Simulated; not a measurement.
Antifluorite Na2O, treated with HSE06 (PAW).

Run with plane-wave cutoff 460 eV, 8×8×8 k mesh, Fermi–Dirac smearing 0.01 eV, scalar-relativistic PAW data made under PBE.

On both sides of the equilibrium volume: at 13.528 Å³/atom the pressure is 1.60 GPa and the direct gap at Γ 3.614 eV; at 14.271 Å³/atom they are -1.20 GPa and 3.364 eV. The fitted bulk modulus is 51.7 GPa.

Problem. Work out the volume deformation potential of this gap and its pressure coefficient, in two ways.

Solution. a_V = dE_g/d ln V = (3.364 − 3.614)/ln(14.271/13.528) = -4.68 eV. Since dP = −B d ln V, dE_g/dP = −a_V/B = 91 meV/GPa. Straight from the pressures: (3.614 − 3.364)/(1.60 − (-1.20)) = 89 meV/GPa. At this level and over this range the gap at Γ widens under pressure.

The program is a quantum-chemistry and plane-wave code.
